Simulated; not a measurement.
## SnO2: response to strain

Take SnO2 in the rutile structure (space group P4_2/mnm, No. 136; a = 4.828 Å, c = 3.238 Å) as the base. Axes: x, y, z lie along a, b, c of the conventional cell.

Strains are applied to the cell and any free atomic positions relax; under stress the whole cell relaxes.

All numbers come from Kohn–Sham DFT with the PBE functional, run with PAW and 420 eV plane waves, no spin-orbit coupling.

Notes on the quantities. pressure: mean of the normal stresses, compression positive; band gap: an upper bound: an edge found on the path is not a true extremum; the base alone; energy relative to the base: free energy F.

```tsv
variant	pressure	volume per atom	band gap	energy relative to the base
base	0.0 GPa	12.58 Å³	0.68 eV	0 meV/atom
isotropic strain +4.99 %	-17.5 GPa	14.56 Å³	zero	+126 meV/atom
uniaxial strain ε_xx = +0.97 %	-14.9 kbar	12.70 Å³	0.60 eV	+0.8 meV/atom
uniaxial strain ε_yy = −0.26 %	4.2 kbar	12.54 Å³	0.70 eV	+0.1 meV/atom
uniaxial strain ε_yy = +3.60 %	-50.7 kbar	13.03 Å³	0.43 eV	+10 meV/atom
tensor shear ε_xy = +0.89 %	0.7 kbar	12.58 Å³	0.68 eV	+2.2 meV/atom
uniaxial stress, 5 GPa compression along z	–	12.52 Å³	0.81 eV	+3.3 meV/atom
```

Stability under load was not tested beyond the relaxation. All final runs are without spin polarisation. Gaps under 0.05 eV, about the width of the smearing, are given as zero. The zero or small gap of SnO2 under isotropic strain +4.99 % can change with the level of theory.
